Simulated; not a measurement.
Related cells compared by their band gap.

Cell A: SiC4 (Fd-3m), 10 atoms in the cell; this is a structure built by hand that this text hasn't matched to a measured one, k-point mesh 6×6×6 on the run's own vectors.
```yaml
crystal:
  lattice:
    - [0.00000, 5.62832, 5.62832]
    - [5.62832, 0.00000, 5.62832]
    - [5.62832, 5.62832, 0.00000]
  atoms:
    - { symbol: Si, position: [0.50000, 0.50000, 0.50000] }
    - { symbol: Si, position: [0.75000, 0.75000, 0.75000] }
    - { symbol: C, position: [0.59361, 0.59361, 0.59361] }
    - { symbol: C, position: [0.65639, 0.65639, 0.65639] }
    - { symbol: C, position: [0.59361, 0.21918, 0.59361] }
    - { symbol: C, position: [0.65639, 0.03082, 0.65639] }
    - { symbol: C, position: [0.59361, 0.59361, 0.21918] }
    - { symbol: C, position: [0.65639, 0.65639, 0.03082] }
    - { symbol: C, position: [0.21918, 0.59361, 0.59361] }
    - { symbol: C, position: [0.03082, 0.65639, 0.65639] }
```

Cell B: SiC4 (Pn-3m), 10 atoms in the cell; this is a structure built by hand that this text hasn't matched to a measured one, k-point mesh 6×6×6 on the run's own vectors.
```xyz
10
Lattice="5.6347 0.0000 0.0000 0.0000 5.6347 0.0000 0.0000 0.0000 5.6347" Properties=species:S:1:pos:R:3 pbc="T T T"
Si     2.8174     2.8174     2.8174
Si     0.0000     0.0000     0.0000
C      3.8725     3.8725     1.7622
C      4.5795     4.5795     1.0552
C      1.7622     3.8725     3.8725
C      1.0552     4.5795     4.5795
C      3.8725     1.7622     3.8725
C      4.5795     1.0552     4.5795
C      1.7622     1.7622     1.7622
C      1.0552     1.0552     1.0552
```

Plane-wave PAW calculations with the program, its default PAW set, cutoff 420 eV, 500 eV for r2SCAN. The structures are at rest with PBE; other levels are single points on them. Neutral cells; Fermi-Dirac smearing of at most 0.05 eV in the solids, energies taken to zero width. The lattices are those relaxed with PBE, so at other levels the solids can be strained, which adds to the spread. Cells are local rest points, mostly with their start's symmetry. A dispersion term ran beside these levels; it doesn't touch the electrons. Gaps are highest filled to lowest empty Kohn-Sham level on the run's k-point mesh, states of defects and surfaces included; edges off the mesh make the true gap smaller, and under 0.08 eV counts as none.

Q: What does r2SCAN give for the band gap of each cell (eV)?

A: 
```csv
system,r2SCAN
A,4.15 (direct)
B,3.81 (indirect)
```

With r2SCAN the value of A exceeds that of B by 0.34 eV.

Q: Does the picture change with the functional?

A: 
```tsv
system	PBE
A	3.83 (direct)
B	3.57 (indirect)
```

With PBE the value of A exceeds that of B by 0.26 eV.
